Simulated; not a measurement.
A structure of wurtzite CdS, (0001) cell, strained to ZnSe (held in plane at the lattice of ZnSe) off equilibrium:

```yaml
crystal:
  lattice:
    - [4.04758, 0.00000, 0.00000]
    - [-2.02379, 3.50530, 0.00000]
    - [0.00000, 0.00000, 7.03937]
  atoms:
    - { symbol: Cd, position: [0.33333, 0.66667, 0.00000] }
    - { symbol: S, position: [0.33333, 0.66667, 0.37600] }
    - { symbol: Cd, position: [0.66667, 0.33333, 0.50000] }
    - { symbol: S, position: [0.66667, 0.33333, 0.87600] }
```

Level of theory: PBE (plane waves to 420 eV, PAW). Scalar-relativistic, without spin–orbit coupling. Its k-point mesh 9×9×5, Fermi–Dirac width 0.01 eV.

What forces act on the atoms (eV/Å, in the order given), and what is the pressure?


| atom | Fx | Fy | Fz |
|---|---|---|---|
| Cd1 | 0.000 | 0.000 | 0.406 |
| S2 | 0.000 | 0.000 | -0.406 |
| Cd3 | 0.000 | 0.000 | 0.406 |
| S4 | 0.000 | 0.000 | -0.406 |

Pressure: 2.86 GPa.
